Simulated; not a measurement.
A stack in vacuum: hBN (√21×√21) on WS2 (√13×√13), twisted by 183.0° (WS2 trigonal-prismatic (1H); layers strained to one cell).

The numbers are results of PBE+D3(BJ) (plane waves to 420 eV, PAW), not measurements. Spin–orbit coupling is left out; with elements this heavy it can move edges by tenths of an eV. Its k-point mesh 3×3×1, Fermi–Dirac width 0.01 eV. A dipole correction is on.

### Question
Predict its spacing, binding, gap and band alignment.

### Answer
- gap between facing atomic planes = 3.26 Å
- step of the vacuum level across the stack (top less bottom) = -0.17 eV
- in-plane strain of hBN against the same sheet relaxed alone = -0.9 %
- interaction energy of the frozen layers = -21.1 meV/Å²
- interaction energy without the D3 term at this geometry = +4.2 meV/Å²
- PBE gap over the mesh and listed points off it = 1.91 eV
- valence and conduction edges under the vacuum level of the lower face = 5.69 and 3.77 eV
- valence and conduction offsets, upper less lower, from the shift of the potential inside the sheets = -0.29 and +2.45 eV
- pair of offsets from the separate layers' vacuum levels = -0.08 and +2.66 eV
- alignment = type I (straddling)
